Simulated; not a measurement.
Input:

```xyz
14
Lattice="3.6420 0.0000 0.0000 0.0000 3.6420 0.0000 0.0000 0.0000 30.4518" Properties=species:S:1:pos:R:3 pbc="T T T"
Li     0.9105    -0.9105     7.6402
Cl     2.7315     0.9105     7.4496
Li     2.7315    -2.7315    10.0099
Cl     4.5525    -0.9105    10.0826
Li     4.5525    -4.5525    12.6671
Cl     6.3736    -2.7315    12.6475
Li     6.3736    -6.3736    15.2259
Cl     8.1946    -4.5525    15.2259
Li     8.1946    -8.1946    17.7847
Cl    10.0156    -6.3736    17.8044
Li    10.0156   -10.0156    20.4419
Cl    11.8366    -8.1946    20.3693
Li    11.8366   -11.8366    22.8117
Cl    13.6576   -10.0156    23.0022
```

No spin polarisation.

Method: Kohn–Sham DFT with the PBE functional, run with PAW and 420 eV plane waves, spin-orbit coupling left out, earlier PAW set. k-mesh 9×9×1 (Γ-centred); smearing 0.05 eV (Fermi–Dirac). The cell is a slab with vacuum along z.

Problem. Predict the gap character.

Solution. Indirect, X → Γ.

Problem. What is the computed band gap?

Solution. 5.89 eV.

Problem. Estimate the smallest direct gap.

Solution. 5.92 eV.

Whether these cells are dynamically stable was not tested. The cell was made from LiCl in the rock salt structure (space group Fm-3m, No. 225) by this change: a free-standing slab of 7 layers (14 atoms, 2 a layer) is cut normal to the z axis, with 15 Å of vacuum and the in-plane cell held at bulk.
